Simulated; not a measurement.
HfV$_{2}$ in the cubic Laves (MgCu2 type) structure (space group Fd-3m, No. 227)

```
CELL_PARAMETERS angstrom
      0.00000     3.60964     3.60964
      3.60964     0.00000     3.60964
      3.60964     3.60964     0.00000
ATOMIC_POSITIONS crystal
  Hf 0.00000 0.00000 0.00000
  Hf 0.25000 0.25000 0.25000
  V  0.62500 0.62500 0.62500
  V  0.12500 0.62500 0.62500
  V  0.62500 0.62500 0.12500
  V  0.62500 0.12500 0.62500
```

Method: PBEsol (PAW, no SOC). k-mesh 11×11×11 (Γ-centred); smearing 0.05 eV (Fermi–Dirac).

```yaml
volume_per_atom: 15.68 Å³
density: 9.90 g/cm³
band_gap: zero
total_energy: -7122.834 eV/atom (σ→0; compares only within this code and set-up)
```

Whether these cells are dynamically stable was not tested. Seeded moments were not kept for the base. All final runs are without spin polarisation.
